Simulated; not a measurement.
A frame of ab initio MD of molten Al48O74H2 on fcc Al (001), 788 fs into this leg, kinetic temperature 3350 K, at a set volume with crystal atoms held. The leg lasts 0.8 ps and starts with fresh velocities, so the frame isn't in equilibrium. It is a model cell: composition and starting density were chosen by hand.

```yaml
crystal:
  lattice:
    - [11.43240, 0.00000, 0.00000]
    - [0.00000, 11.43240, 0.00000]
    - [0.00000, 0.00000, 19.98899]
  atoms:
    - { symbol: Al, position: [0.12500, 0.12500, 0.01501] }
    - { symbol: Al, position: [0.12500, 0.37499, 0.01501] }
    - { symbol: Al, position: [0.12500, 0.62498, 0.01501] }
    - { symbol: Al, position: [0.12500, 0.87497, 0.01501] }
    - { symbol: Al, position: [0.37499, 0.12500, 0.01501] }
    - { symbol: Al, position: [0.37499, 0.37499, 0.01501] }
    - { symbol: Al, position: [0.37499, 0.62498, 0.01501] }
    - { symbol: Al, position: [0.37499, 0.87497, 0.01501] }
    - { symbol: Al, position: [0.62498, 0.12500, 0.01501] }
    - { symbol: Al, position: [0.62498, 0.37499, 0.01501] }
    - { symbol: Al, position: [0.62498, 0.62498, 0.01501] }
    - { symbol: Al, position: [0.62498, 0.87497, 0.01501] }
    - { symbol: Al, position: [0.87497, 0.12500, 0.01501] }
    - { symbol: Al, position: [0.87497, 0.37499, 0.01501] }
    - { symbol: Al, position: [0.87497, 0.62498, 0.01501] }
    - { symbol: Al, position: [0.87497, 0.87497, 0.01501] }
    - { symbol: Al, position: [0.00000, 0.00000, 0.11611] }
    - { symbol: Al, position: [0.00000, 0.24999, 0.11611] }
    - { symbol: Al, position: [0.00000, 0.49998, 0.11611] }
    - { symbol: Al, position: [0.00000, 0.74997, 0.11611] }
    - { symbol: Al, position: [0.24999, 0.00000, 0.11611] }
    - { symbol: Al, position: [0.24999, 0.24999, 0.11611] }
    - { symbol: Al, position: [0.24999, 0.49998, 0.11611] }
    - { symbol: Al, position: [0.24999, 0.74997, 0.11611] }
    - { symbol: Al, position: [0.49998, 0.00000, 0.11611] }
    - { symbol: Al, position: [0.49998, 0.24999, 0.11611] }
    - { symbol: Al, position: [0.49998, 0.49998, 0.11611] }
    - { symbol: Al, position: [0.49998, 0.74997, 0.11611] }
    - { symbol: Al, position: [0.74997, 0.00000, 0.11611] }
    - { symbol: Al, position: [0.74997, 0.24999, 0.11611] }
    - { symbol: Al, position: [0.74997, 0.49998, 0.11611] }
    - { symbol: Al, position: [0.74997, 0.74997, 0.11611] }
    - { symbol: Al, position: [0.12500, 0.12500, 0.21722] }
    - { symbol: Al, position: [0.12500, 0.37499, 0.21722] }
    - { symbol: Al, position: [0.12500, 0.62498, 0.21722] }
    - { symbol: Al, position: [0.12500, 0.87497, 0.21722] }
    - { symbol: Al, position: [0.37499, 0.12500, 0.21722] }
    - { symbol: Al, position: [0.37499, 0.37499, 0.21722] }
    - { symbol: Al, position: [0.37499, 0.62498, 0.21722] }
    - { symbol: Al, position: [0.37499, 0.87497, 0.21722] }
    - { symbol: Al, position: [0.62498, 0.12500, 0.21722] }
    - { symbol: Al, position: [0.62498, 0.37499, 0.21722] }
    - { symbol: Al, position: [0.62498, 0.62498, 0.21722] }
    - { symbol: Al, position: [0.62498, 0.87497, 0.21722] }
    - { symbol: Al, position: [0.87497, 0.12500, 0.21722] }
    - { symbol: Al, position: [0.87497, 0.37499, 0.21722] }
    - { symbol: Al, position: [0.87497, 0.62498, 0.21722] }
    - { symbol: Al, position: [0.87497, 0.87497, 0.21722] }
    - { symbol: Al, position: [0.00000, 0.00000, 0.31833] }
    - { symbol: Al, position: [0.00000, 0.24999, 0.31833] }
    - { symbol: Al, position: [0.00000, 0.49998, 0.31833] }
    - { symbol: Al, position: [0.00000, 0.74997, 0.31833] }
    - { symbol: Al, position: [0.24999, 0.00000, 0.31833] }
    - { symbol: Al, position: [0.24999, 0.24999, 0.31833] }
    - { symbol: Al, position: [0.24999, 0.49998, 0.31833] }
    - { symbol: Al, position: [0.24999, 0.74997, 0.31833] }
    - { symbol: Al, position: [0.49998, 0.00000, 0.31833] }
    - { symbol: Al, position: [0.49998, 0.24999, 0.31833] }
    - { symbol: Al, position: [0.49998, 0.49998, 0.31833] }
    - { symbol: Al, position: [0.49998, 0.74997, 0.31833] }
    - { symbol: Al, position: [0.74997, 0.00000, 0.31833] }
    - { symbol: Al, position: [0.74997, 0.24999, 0.31833] }
    - { symbol: Al, position: [0.74997, 0.49998, 0.31833] }
    - { symbol: Al, position: [0.74997, 0.74997, 0.31833] }
    - { symbol: Al, position: [0.52910, 0.61796, 0.64889] }
    - { symbol: Al, position: [0.50950, 0.27269, 0.89410] }
    - { symbol: Al, position: [0.25936, 0.97254, 0.62687] }
    - { symbol: Al, position: [0.86286, 0.66263, 0.74453] }
    - { symbol: Al, position: [0.28149, 0.59625, 0.43162] }
    - { symbol: Al, position: [0.97004, 0.99770, 0.65896] }
    - { symbol: Al, position: [0.86811, 0.11529, 0.46886] }
    - { symbol: Al, position: [0.79080, 0.89094, 0.86964] }
    - { symbol: Al, position: [0.29709, 0.22561, 0.76154] }
    - { symbol: Al, position: [0.83214, 0.49199, 0.64125] }
    - { symbol: Al, position: [0.58778, 0.09629, 0.44525] }
    - { symbol: Al, position: [0.45233, 0.18448, 0.59958] }
    - { symbol: Al, position: [0.52947, 0.99411, 0.87832] }
    - { symbol: Al, position: [0.47557, 0.54970, 0.89169] }
    - { symbol: Al, position: [0.03316, 0.28199, 0.89047] }
    - { symbol: Al, position: [0.21198, 0.16827, 0.87206] }
    - { symbol: Al, position: [0.12831, 0.65467, 0.78223] }
    - { symbol: Al, position: [0.37779, 0.86197, 0.49011] }
    - { symbol: Al, position: [0.24291, 0.70859, 0.60238] }
    - { symbol: Al, position: [0.82035, 0.60910, 0.45780] }
    - { symbol: Al, position: [0.75128, 0.59010, 0.84469] }
    - { symbol: Al, position: [0.35555, 0.48689, 0.73861] }
    - { symbol: Al, position: [0.58803, 0.28937, 0.75459] }
    - { symbol: Al, position: [0.20865, 0.93073, 0.78942] }
    - { symbol: Al, position: [0.98731, 0.73653, 0.89281] }
    - { symbol: Al, position: [0.72429, 0.78309, 0.64169] }
    - { symbol: Al, position: [0.92977, 0.88119, 0.42878] }
    - { symbol: Al, position: [0.09534, 0.08349, 0.46036] }
    - { symbol: Al, position: [0.43721, 0.86221, 0.69298] }
    - { symbol: Al, position: [0.53861, 0.54555, 0.50104] }
    - { symbol: Al, position: [0.55700, 0.91201, 0.59809] }
    - { symbol: Al, position: [0.97537, 0.03056, 0.81510] }
    - { symbol: Al, position: [0.34366, 0.08486, 0.43581] }
    - { symbol: Al, position: [0.73378, 0.11299, 0.60897] }
    - { symbol: Al, position: [0.07744, 0.33865, 0.71644] }
    - { symbol: Al, position: [0.36860, 0.80551, 0.88140] }
    - { symbol: Al, position: [0.04469, 0.58784, 0.53218] }
    - { symbol: Al, position: [0.66654, 0.30029, 0.57171] }
    - { symbol: Al, position: [0.17790, 0.21066, 0.59627] }
    - { symbol: Al, position: [0.22597, 0.46175, 0.86366] }
    - { symbol: Al, position: [0.62752, 0.77812, 0.79632] }
    - { symbol: Al, position: [0.68375, 0.80132, 0.49872] }
    - { symbol: Al, position: [0.02408, 0.69751, 0.64938] }
    - { symbol: Al, position: [0.73516, 0.19047, 0.86694] }
    - { symbol: Al, position: [0.82978, 0.24733, 0.69577] }
    - { symbol: Al, position: [0.22971, 0.45477, 0.58601] }
    - { symbol: Al, position: [0.84520, 0.41483, 0.83983] }
    - { symbol: Al, position: [0.07133, 0.35915, 0.45805] }
    - { symbol: O, position: [0.73534, 0.28163, 0.76147] }
    - { symbol: O, position: [0.60023, 0.14127, 0.84671] }
    - { symbol: O, position: [0.24313, 0.05940, 0.51633] }
    - { symbol: O, position: [0.26445, 0.89151, 0.55660] }
    - { symbol: O, position: [0.72063, 0.02080, 0.46306] }
    - { symbol: O, position: [0.81191, 0.99607, 0.60388] }
    - { symbol: O, position: [0.38067, 0.54382, 0.81941] }
    - { symbol: O, position: [0.07587, 0.21341, 0.48586] }
    - { symbol: O, position: [0.76411, 0.62351, 0.36161] }
    - { symbol: O, position: [0.23455, 0.79904, 0.82829] }
    - { symbol: O, position: [0.42075, 0.53838, 0.42336] }
    - { symbol: O, position: [0.44709, 0.88480, 0.83273] }
    - { symbol: O, position: [0.15833, 0.49146, 0.79370] }
    - { symbol: O, position: [0.10997, 0.45573, 0.52950] }
    - { symbol: O, position: [0.78415, 0.79752, 0.93944] }
    - { symbol: O, position: [0.37448, 0.44921, 0.93784] }
    - { symbol: O, position: [0.30831, 0.95084, 0.72190] }
    - { symbol: O, position: [0.75966, 0.19991, 0.53005] }
    - { symbol: O, position: [0.51738, 0.88911, 0.94510] }
    - { symbol: O, position: [0.71290, 0.55754, 0.94127] }
    - { symbol: O, position: [0.91790, 0.57823, 0.58873] }
    - { symbol: O, position: [0.15750, 0.78289, 0.69554] }
    - { symbol: O, position: [0.00104, 0.35407, 0.38186] }
    - { symbol: O, position: [0.23544, 0.16360, 0.37807] }
    - { symbol: O, position: [0.48036, 0.11922, 0.94454] }
    - { symbol: O, position: [0.31638, 0.12966, 0.64517] }
    - { symbol: O, position: [0.93780, 0.49511, 0.46126] }
    - { symbol: O, position: [0.14857, 0.98707, 0.39218] }
    - { symbol: O, position: [0.91675, 0.54052, 0.70268] }
    - { symbol: O, position: [0.14300, 0.22112, 0.75589] }
    - { symbol: O, position: [0.59332, 0.84596, 0.72181] }
    - { symbol: O, position: [0.30887, 0.74721, 0.43503] }
    - { symbol: O, position: [0.97833, 0.68499, 0.79671] }
    - { symbol: O, position: [0.15926, 0.34345, 0.63521] }
    - { symbol: O, position: [0.81066, 0.78728, 0.46374] }
    - { symbol: O, position: [0.68023, 0.60655, 0.65518] }
    - { symbol: O, position: [0.07529, 0.74317, 0.56861] }
    - { symbol: O, position: [0.00270, 0.38760, 0.95834] }
    - { symbol: O, position: [0.49719, 0.06168, 0.52374] }
    - { symbol: O, position: [0.57984, 0.64302, 0.82973] }
    - { symbol: O, position: [0.20858, 0.06062, 0.94205] }
    - { symbol: O, position: [0.79050, 0.32021, 0.90027] }
    - { symbol: O, position: [0.88112, 0.74635, 0.66359] }
    - { symbol: O, position: [0.93632, 0.88514, 0.87477] }
    - { symbol: O, position: [0.95785, 0.95772, 0.73522] }
    - { symbol: O, position: [0.19497, 0.32867, 0.90165] }
    - { symbol: O, position: [0.67800, 0.60325, 0.49336] }
    - { symbol: O, position: [0.46875, 0.54758, 0.57999] }
    - { symbol: O, position: [0.53518, 0.81235, 0.50181] }
    - { symbol: O, position: [0.03074, 0.77171, 0.40189] }
    - { symbol: O, position: [0.47581, 0.16584, 0.40210] }
    - { symbol: O, position: [0.77449, 0.73411, 0.80800] }
    - { symbol: O, position: [0.64848, 0.91018, 0.83997] }
    - { symbol: O, position: [0.76153, 0.35060, 0.63302] }
    - { symbol: O, position: [0.41503, 0.72747, 0.64770] }
    - { symbol: O, position: [0.37009, 0.20096, 0.84895] }
    - { symbol: O, position: [0.74521, 0.13097, 0.96516] }
    - { symbol: O, position: [0.19437, 0.45133, 0.40088] }
    - { symbol: O, position: [0.44960, 0.96218, 0.39524] }
    - { symbol: O, position: [0.02773, 0.15449, 0.85452] }
    - { symbol: O, position: [0.58230, 0.37524, 0.84104] }
    - { symbol: O, position: [0.84012, 0.09003, 0.83508] }
    - { symbol: O, position: [0.57586, 0.23694, 0.63660] }
    - { symbol: O, position: [0.98373, 0.35109, 0.80155] }
    - { symbol: O, position: [0.96642, 0.99521, 0.47939] }
    - { symbol: O, position: [0.12580, 0.75255, 0.96882] }
    - { symbol: O, position: [0.96121, 0.28141, 0.66895] }
    - { symbol: O, position: [0.36185, 0.68512, 0.93034] }
    - { symbol: O, position: [0.34432, 0.29767, 0.55684] }
    - { symbol: O, position: [0.10250, 0.99550, 0.63337] }
    - { symbol: O, position: [0.48669, 0.54067, 0.71446] }
    - { symbol: O, position: [0.96194, 0.63164, 0.94752] }
    - { symbol: O, position: [0.22506, 0.62763, 0.53846] }
    - { symbol: O, position: [0.40803, 0.33899, 0.73731] }
    - { symbol: H, position: [0.18917, 0.55339, 0.93873] }
    - { symbol: H, position: [0.56642, 0.36108, 0.51211] }
```

Calculation: PBE, scalar-relativistic without spin-orbit coupling (plane waves to 420 eV, PAW). Sampling: the zone centre alone; Fermi-Dirac width 0.1 eV; no spin polarisation. One k-point is coarse where levels lie close to the Fermi energy, as here: forces can move by some tenths of an eV/Å on a denser mesh.

Q: List the forces that the calculation returns.

A: 
```csv
atom,Fx,Fy,Fz
Al1,0.11,-0.67,-0.31
Al2,0.39,-0.06,0.57
Al3,-0.13,-1.17,-0.13
Al4,0.20,1.92,1.23
Al5,-0.33,-0.18,-0.37
Al6,0.07,-0.30,0.61
Al7,0.10,0.36,-0.16
Al8,0.69,0.37,0.35
Al9,-1.86,0.18,0.76
Al10,-0.04,0.02,-0.21
Al11,0.60,-0.66,-1.04
Al12,-0.23,-0.64,-0.48
Al13,0.51,-0.27,0.10
Al14,-0.07,-0.24,-0.32
Al15,-2.04,-0.48,1.29
Al16,-0.69,-0.13,-0.45
Al17,0.16,0.18,0.57
Al18,0.02,0.11,0.79
Al19,0.07,-0.05,0.61
Al20,-0.07,-0.05,0.81
Al21,-0.03,0.07,0.66
Al22,-0.07,-0.14,0.54
Al23,0.14,-0.12,0.30
Al24,0.09,0.03,0.77
Al25,-0.06,0.00,0.70
Al26,0.20,-0.09,0.76
Al27,-0.03,-0.04,0.45
Al28,-0.09,0.13,0.40
Al29,0.12,-0.06,0.50
Al30,-0.09,-0.02,0.73
Al31,-0.04,0.10,0.45
Al32,-0.01,-0.17,0.40
Al33,0.12,-0.07,-0.55
Al34,-0.08,-0.03,-0.52
Al35,0.02,0.08,-0.40
Al36,0.00,0.02,-0.48
Al37,-0.03,-0.07,-0.43
Al38,-0.11,0.07,-0.46
Al39,0.03,-0.03,-0.63
Al40,0.01,0.01,-0.52
Al41,-0.01,0.05,-0.60
Al42,-0.05,0.00,-0.77
Al43,-0.09,-0.05,-1.00
Al44,-0.12,0.10,-0.73
Al45,-0.18,0.03,-0.50
Al46,0.21,-0.01,-0.61
Al47,0.18,0.06,-1.14
Al48,0.01,-0.06,-0.73
Al49,0.37,0.48,0.19
Al50,-0.53,-0.67,-0.31
Al51,0.06,-0.96,0.93
Al52,0.44,-0.50,-0.71
Al53,-1.33,-0.14,0.13
Al54,0.69,4.16,-5.20
Al55,-0.60,-0.60,-0.41
Al56,0.32,-0.22,0.77
Al57,0.67,-0.05,-2.31
Al58,0.17,0.01,0.62
Al59,-0.51,0.09,1.07
Al60,0.07,-0.16,-0.22
Al61,0.11,-0.13,0.34
Al62,-0.21,-0.02,0.15
Al63,-0.49,-2.86,-1.72
Al64,-0.56,2.21,-1.23
Al65,-1.50,-1.25,-0.59
Al66,-0.86,-1.55,-0.33
Al67,-1.41,2.83,2.07
Al68,0.00,0.56,-1.90
Al69,-0.23,0.10,1.55
Al70,-4.53,0.49,-2.84
Al71,-3.89,0.13,-0.23
Al72,-1.75,1.13,-0.11
Al73,2.51,0.13,-1.42
Al74,-2.02,0.22,-2.19
Al75,0.79,-1.91,1.65
Al76,-5.02,0.02,-2.46
Al77,0.60,0.82,-0.54
Al78,-0.02,0.65,-2.42
Al79,-1.84,4.31,-0.13
Al80,0.60,-2.42,1.28
Al81,2.18,0.84,-1.39
Al82,-0.56,-1.84,-1.23
Al83,0.56,4.90,3.90
Al84,0.67,-0.78,-1.24
Al85,-5.49,1.40,4.22
Al86,1.72,0.69,0.10
Al87,-2.88,2.18,1.49
Al88,-0.15,0.92,-1.04
Al89,0.77,2.90,-0.97
Al90,1.23,-1.32,-0.05
Al91,-0.38,-2.48,-0.96
Al92,4.14,-6.16,-1.64
Al93,-0.20,-0.06,1.83
Al94,-2.77,-0.87,-0.35
Al95,-0.07,1.28,-2.61
Al96,-0.53,-1.50,-0.27
Al97,-0.49,1.48,1.11
Al98,-0.26,0.08,0.89
Al99,-1.97,0.43,0.92
Al100,-2.89,-1.70,1.08
Al101,-1.94,1.92,-0.30
Al102,-0.83,2.53,-1.42
Al103,3.88,-1.76,-1.81
Al104,4.16,1.79,4.25
Al105,-2.84,0.14,1.32
Al106,-2.65,0.23,1.88
Al107,0.09,0.93,-1.48
Al108,3.18,-1.31,0.29
Al109,-1.99,-0.89,-0.17
Al110,2.22,-0.46,-0.30
Al111,1.96,-2.76,-2.06
Al112,0.26,3.20,-0.13
O113,1.38,0.31,0.70
O114,-2.33,0.07,-0.69
O115,-0.61,3.39,-3.59
O116,3.13,-5.75,0.03
O117,0.19,-0.11,-0.88
O118,4.13,-3.73,0.99
O119,-3.24,-1.25,1.95
O120,-1.32,4.89,2.95
O121,1.08,0.33,4.90
O122,-1.04,-2.63,0.67
O123,3.35,-0.75,1.57
O124,0.46,2.65,-3.29
O125,-1.43,2.40,-3.91
O126,1.05,-3.47,-0.67
O127,-0.35,0.83,2.25
O128,0.78,0.45,-1.06
O129,1.46,-1.17,-2.16
O130,-0.06,0.04,0.42
O131,-0.18,-0.48,2.39
O132,0.08,0.83,-0.33
O133,1.13,-0.06,-2.23
O134,-1.51,-3.61,-0.15
O135,-0.43,-0.29,-1.74
O136,1.53,-3.23,5.76
O137,0.72,-0.21,1.00
O138,-0.31,-0.04,-0.47
O139,-1.20,3.74,0.55
O140,-0.89,-0.66,-0.60
O141,1.17,-0.35,3.47
O142,3.69,-0.12,0.30
O143,0.08,-1.17,-2.16
O144,0.52,1.96,0.08
O145,3.58,0.42,3.10
O146,-0.12,0.65,1.89
O147,3.71,-1.51,-1.35
O148,3.05,1.95,-0.08
O149,-1.12,-1.34,1.34
O150,-0.80,-0.67,-1.18
O151,0.06,1.07,0.64
O152,1.19,-0.53,1.64
O153,0.16,1.99,0.16
O154,1.46,0.51,0.05
O155,-2.66,2.08,2.25
O156,4.12,0.50,-1.20
O157,-0.37,0.15,4.50
O158,-2.00,-2.72,-0.94
O159,0.57,0.83,-0.08
O160,1.00,-0.30,-2.78
O161,-2.30,1.20,0.91
O162,-0.93,-0.08,1.11
O163,-0.22,2.19,-0.21
O164,0.95,-0.05,-1.31
O165,2.18,0.73,0.88
O166,0.63,3.12,0.00
O167,-1.46,1.77,0.05
O168,-2.44,0.18,-1.94
O169,0.38,-0.38,-2.48
O170,0.60,1.36,0.88
O171,-2.25,-0.92,4.08
O172,3.51,-1.59,1.36
O173,-1.34,-0.63,-0.55
O174,-2.31,-1.39,0.26
O175,0.40,-0.27,0.43
O176,-1.80,1.25,2.04
O177,0.61,1.53,1.54
O178,-0.34,0.71,-3.45
O179,2.12,0.30,0.08
O180,1.51,-1.62,0.62
O181,-1.08,-0.13,1.07
O182,3.65,1.81,-1.82
O183,0.22,-0.56,0.15
O184,-0.05,-2.19,-0.81
O185,1.65,-5.68,-4.89
O186,-0.97,-3.14,0.12
H187,-0.42,-0.54,-0.78
H188,0.97,0.17,0.55
```
(forces in eV/Å)
